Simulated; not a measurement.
Consider a (001) superlattice of 6 layers of CaO and 6 of CdO (both in the rock salt type), in-plane lattice that of CdO strained by -2 %; the cell holds Ca6O12Cd6.

Computed with PBE (plane waves to 420 eV, PAW). Spin–orbit coupling is left out; PBE gaps are too small against experiment. Its k-point mesh 9×9×1, Fermi–Dirac width 0.01 eV.

Question: Predict its period and gap.

Answer: 
- period: 29.39 Å
- in-plane lattice vector: 3.304 Å
- strain of bulk CaO held on this lattice, in plane and along the normal: -3.29 %, then +2.04 %
- strain of bulk CdO held on this lattice, in plane and along the normal: -2.00 %, then +2.4 %
- PBE gap of the superlattice over the mesh and listed points off it: 0.13 eV
